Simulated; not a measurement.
Take KNbO3 (space group P4mm, No. 99; a = 3.993 Å, c = 4.223 Å) as the base. Axes: x, y, z lie along a, b, c of the conventional cell.

(Cell as relaxed with PBE.)

Levels (PAW): PBE (420 eV, no spin-orbit coupling); r2SCAN (500 eV, no SOC).

Each level relaxes its own structure.

```csv
base,PBE,r2SCAN
volume per atom,13.46 Å³,12.98 Å³
lattice parameter a,3.993 Å,3.975 Å
```

It is then changed as follows: tensile biaxial strain of 0.76 % in the plane normal to [001], as in epitaxy on a mismatched substrate; the out-of-plane cell vector and the atoms relax.

```tsv
quantity	PBE	r2SCAN
out-of-plane strain	-1.26 %	[?]
energy relative to the base (free energy F)	+1.4 meV/atom	[?]
mean in-plane stress (compression positive)	-2.2 GPa	[?]
```

**Question.** Predict the r2SCAN column.

**Answer.** 
- out-of-plane strain, r2SCAN: -0.82 %
- energy relative to the base (free energy F), r2SCAN: +1.7 meV/atom
- mean in-plane stress (compression positive), r2SCAN: -2.8 GPa

PBE's out-of-plane strain lies 0.44 % below r2SCAN's; PBE's energy relative to the base lies 0.3 meV/atom below r2SCAN's; PBE's in-plane stress lies 0.6 GPa above r2SCAN's. Neither level is exact; r2SCAN is the comparison here, not a measurement.

Stability against distortions was not tested. This is not the structure that KNbO3 has at room temperature and ambient pressure.
